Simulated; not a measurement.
TlBr (Pm-3m), PBE+D3BJ with spin-orbit coupling, rigid bands: Condition of this run: functional PBE, cell relaxed with it. band gap 1.25 eV, N_c = 4.35e18 cm⁻³ and N_v = 1.96e19 cm⁻³ at 300 K, conductivity masses of 0.318 mₑ (electrons) and 0.425 mₑ (holes). Take k_BT = 0.02585 eV.

**Question.** Find the intrinsic carrier density and the intrinsic Fermi level.

**Answer.** n_i = √(N_c N_v) exp(−E_g/2k_BT) = 9.23e18 × exp(−24.18) = 2.9e8 cm⁻³. The level lies (k_BT/2) ln(N_v/N_c) = 19 meV from mid-gap (positive towards the conduction band). Each 0.1 eV added to the gap lowers n_i by a factor of 6.9.

**Question.** A film of it is 8 nm thick. Estimate the confinement energies in an infinite well.

**Answer.** ħ²π²/(2m t²) = 0.376 eV·nm²/(m/mₑ × t²) gives 18.5 meV for electrons and 13.8 meV for holes, so the gap would widen to about 1.28 eV. Finite barriers and nonparabolic bands lower this, and with several valleys or bands the heaviest mass along the normal sets the lowest level, not this average.

**Question.** What thermal injection velocity √(2k_BT/πm) limits a ballistic channel?

**Answer.** 9.54e6 cm/s for electrons and 8.25e6 cm/s for holes, a ratio of √(m_h/m_e) = 1.16, for dilute carriers.

Rigid, parabolic bands with the computed gap; masses take one relaxation time for all states. Geometry: cell and atoms relaxed with PBE+D3(BJ).
